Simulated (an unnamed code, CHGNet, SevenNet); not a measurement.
# Ta₂Si (I4/mcm, No. 140, 6 atoms in the cell; start mp-2783): properties by level of theory

```
level (code)           lattice parameter a (Å)  lattice parameter c (Å)
---------------------  -----------------------  -----------------------
CHGNet-r²SCAN                              ___                      ___
SevenNet-0                                 ___                    5.148
PBE (unnamed code)                               ___                    5.088
r²SCAN (unnamed code)                            ___                    5.053
r²SCAN+rVV10 (unnamed code)                      ___                      ___
```

Task: Fill in the missing entries.

Result: 
- CHGNet-r²SCAN, lattice parameter a (Å): 6.139
- CHGNet-r²SCAN, lattice parameter c (Å): 5.098
- SevenNet-0, lattice parameter a (Å): 6.162
- PBE (unnamed code), lattice parameter a (Å): 6.191
- r²SCAN (unnamed code), lattice parameter a (Å): 6.168
- r²SCAN+rVV10 (unnamed code), lattice parameter a (Å): 6.155
- r²SCAN+rVV10 (unnamed code), lattice parameter c (Å): 5.041

Caveats: the relaxation could not lower the start's symmetry, so the cell can be a saddle point above a distorted one (CHGNet-r²SCAN, SevenNet-0, PBE, r²SCAN, r²SCAN+rVV10). The unnamed code's density-functional and Hartree–Fock values are scalar-relativistic unless marked +SOC, with PAW data made under PBE.

Computed values are for the static lattice.

A start named mp-… is a Materials Project structure, which need not be a measured phase.
